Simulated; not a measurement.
Base system: ZnS in the zinc blende structure (space group F-43m, No. 216; a = 5.443 Å). Axes: x, y, z lie along the cube axes.

Computed with Kohn–Sham DFT with the PBE functional, run with PAW and 420 eV plane waves, without spin-orbit coupling, earlier PAW set.

Strains are applied to the cell and any free atomic positions relax.

One change was made to it. Results:

```json
[
 {"quantity": "valence-band top at Γ (three highest levels, from the VBM)", "base": "0.00, 0.00, 0.00 eV", "after": "0.00, -0.15, -0.15 eV"},
 {"quantity": "pressure (mean of the normal stresses, compression positive)", "base": "0.01 GPa", "after": "3.37 GPa"}
]
```

**Question.** What was done to the base?
(A) uniaxial strain ε_xx = −5.50 %
(B) tensor shear ε_xy = +1.80 %
(C) uniaxial strain ε_zz = −4.35 %
(D) tensor shear ε_xy = +0.99 %

**Answer.** C, uniaxial strain ε_zz = −4.35 %. For comparison, the valence-band top at Γ in the other runs: tensor shear ε_xy = +1.80 % gives 0.00, -0.10, -0.18 eV; uniaxial strain ε_xx = −5.50 % gives 0.00, -0.18, -0.18 eV; tensor shear ε_xy = +0.99 % gives 0.00, -0.05, -0.10 eV.

The levels and masses belong to the bands next to the band gap. Stability against distortions was not tested.
